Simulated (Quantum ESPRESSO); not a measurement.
**Quick settings and what they miss: MoTe2 (P1, 6 atoms in the cell)**

Self-consistent single point.

```yaml
crystal:
  lattice:
    - [1.76000, -3.04841, 0.00000]
    - [1.76000, 3.04841, 0.00000]
    - [0.00000, 0.00000, 13.96000]
  atoms:
    - { symbol: Te, position: [0.31771, 0.66807, 0.87747] }
    - { symbol: Te, position: [0.65094, 0.30829, 0.37839] }
    - { symbol: Te, position: [0.67929, 0.36089, 0.12072] }
    - { symbol: Te, position: [0.32558, 0.65030, 0.61940] }
    - { symbol: Mo, position: [0.34044, 0.67220, 0.25477] }
    - { symbol: Mo, position: [0.68604, 0.34025, 0.74925] }
```

Level of theory: PBE, PSlibrary ultrasoft (PBE) pseudopotentials (plane waves; Quantum ESPRESSO).

Base settings: ecutwfc = 55 Ry; ecutrho = 330 Ry; occupations = smearing; smearing = gaussian; degauss = 0.00147 Ry; potentials = {Te: Te.pbe-n-rrkjus_psl.1.0.0.UPF, Mo: Mo.pbe-spn-rrkjus_psl.1.0.0.UPF}; K_POINTS = automatic 5 5 1 0 0 0; conv_thr = 1e-10 Ry.

Tight run (finer mesh or higher cutoff; not a proven limit): ecutwfc: 55 Ry → 77 Ry; ecutrho: 330 Ry → 462 Ry; conv_thr: 1e-10 Ry → 7.3e-11 Ry; K_POINTS: automatic 5 5 1 0 0 0 → automatic 7 7 2 0 0 0. It gave top of the valence band (on the code's own zero) 10.14 eV; gap on the k-point mesh 0.71 eV; pressure 3.98 GPa; largest force (vector length) 1.751 eV/Å.

Quick runs, as changes from the base:
- A: the base itself
- B: ecutwfc: 55 Ry → 33 Ry; ecutrho: 330 Ry → 198 Ry; K_POINTS: automatic 5 5 1 0 0 0 → automatic 1 1 1 1 1 1
- C: ecutwfc: 55 Ry → 28 Ry; ecutrho: 330 Ry → 168 Ry; pseudopotentials: {Te: Te.pbe-n-rrkjus_psl.1.0.0.UPF, Mo: Mo.pbe-spn-rrkjus_psl.1.0.0.UPF} → {Te: Te.pz-n-rrkjus_psl.1.0.0.UPF, Mo: Mo.pz-spn-rrkjus_psl.1.0.0.UPF}; K_POINTS: automatic 5 5 1 0 0 0 → automatic 4 4 4 0 0 0 [LDA (PZ)]

Dashes: energy of C, another energy zero.

Gaps are read on each run's own mesh, which may miss the band edges.

† marks runs with another functional, U, potentials or spin treatment: their distance from the tight run is not a convergence error alone.

The count of work is k-points × plane waves × bands × iterations; it is no time. Core times come from one kind of shared machine and are given to one figure; runs under 30 s give none.

The starting cell has typed, rounded lattice constants, without a prior relaxation at this level. Its atoms were displaced at random from the sites of space group no. 194. Spin-orbit coupling is off. In the base run, with a pressure of about 4 GPa the cell is away from its equilibrium volume at this level. In the base run, forces exceed 1 eV/Å.

| run | energy less tight (meV/atom) | pressure less tight (GPa) | largest miss in a force vector (eV/Å) | gap on the mesh less tight (eV) | count of work / tight | core time / tight (rough) |
|---|---|---|---|---|---|---|
| A | 20.1 | -0.06 | 0.048 | -0.128 | 0.16 | 0.2 |
| B | -74.7 | -2.26 | 1.175 | 0.375 | 0.018 | 0.03 |
| C† | – | -20.14 | 0.467 | 0.107 | 0.17 | 0.09 |

The base run finds a smaller gap than the tight one, whose mesh may miss a band edge.

Among the runs at the tight run's level, the energy misses run from 20.1 to 74.7 meV/atom.

Left out of this page: 3 runs of the series outside the window shown, repeating another row's setting, or not comparable.
